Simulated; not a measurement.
Crystal: BN (P6_3/mmc, 4 atoms a cell, 9.1 Å³ an atom), layered, with boron above boron and nitrogen above ring centres, unlike ordinary h-BN, where boron sits above nitrogen; both levels run on this one cell.

Complex bands along the normal of (001) by the program (plane waves, PAW, no spin-orbit coupling). r2SCAN gives a gap of 4.20 eV and a slowest mid-gap decay of 0.423 1/Å.

Q: What does PBE give on the same cell, and what does that do to the current through 2 nm?

A: Gap 3.64 eV, κ = 0.422 1/Å. The mid-gap transmission through 2 nm changes by exp(2 × 20 × (0.423 − 0.422)) = a factor of 1.0 against r2SCAN.

The program is a quantum-chemistry and plane-wave code.
